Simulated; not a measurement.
Starting structure for a constructed model of the (111) surface of fcc Ir, a pseudomorphic layer of Ni in the host's stacking (bottom of the slab: a bare face, its two planes held).

```xyz
7
Lattice="2.7372 0.0000 0.0000 -1.3686 2.3705 0.0000 0.0000 0.0000 29.5000" Properties=species:S:1:pos:R:3 pbc="T T T"
Ir     0.0000     1.5803     8.0252
Ir     1.3686     0.7902    10.2601
Ir     0.0000     0.0000    12.4951
Ir     0.0000     1.5803    14.7300
Ir     1.3686     0.7902    16.9649
Ir     0.0000     0.0000    19.1998
Ni     0.0000     1.5803    21.4748
```

Calculation: PBE (plane waves to 420 eV, PAW).

Slab: 7 atoms, 13.4 Å thick at the start with caps and adatoms (thin: gaps and levels are the slab's own); k 16x16x1, smearing 0.1 eV, dipole-corrected; 2 atoms held, the rest relaxed; held to the start's symmetry, so lower structures may exist; spin-polarised, no spin-orbit, no U. Held atoms (counted from 1): 1, 2.

Task: Which atoms move most when this structure relaxes, how far, and what energy is gained?

Result: the energy falls by 0.18 eV. In PBE it is, or lies within 0.01 eV a 1x1 cell of, the lowest of the 2 structures of its composition computed so far; subsurface sites and larger cells were not tried. Moves over a fifth of the largest (Å, atoms counted from 1):

| atom | Δx | Δy | Δz |
|---|---|---|---|
| Ni7 | 0.00 | 0.00 | -0.28 |

Path of the relaxation:

```
step  E − E_final (eV)  largest force component (eV/Å)
----  ----------------  ------------------------------
1                0.179                           1.172
2                0.013                           0.315
3                0.004                           0.133
4                0.000                           0.005
5                0.000                           0.005
```
